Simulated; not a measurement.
Start from Ba in the bcc (W type) structure (space group Im-3m, No. 229; a = 5.0243 Å; relaxed with 0.1 eV smearing). Axes: x, y, z lie along the cube axes.

Computed with PBE/PAW, spin-orbit coupling left out, earlier PAW set.

Before the change:

Shortest interatomic distance: 4.351 Å
Band gap: zero

Modification: uniaxial strain ε_yy = +0.44 %, all other strain components held at zero, atoms relaxed at fixed cell.

What does the calculation give for the stress, energy relative to the base, shortest interatomic distance and band gap after the change?

The stress (xx, yy, zz, yz, xz, xy; compression positive) is (0.0, -0.1, 0.0, 0.0, 0.0, 0.0) GPa; the energy is nearly the same; the shortest interatomic distance goes up by 0.0064 Å, from 4.351 Å to 4.358 Å; the band gap remains zero.

Stability against distortions was not tested.
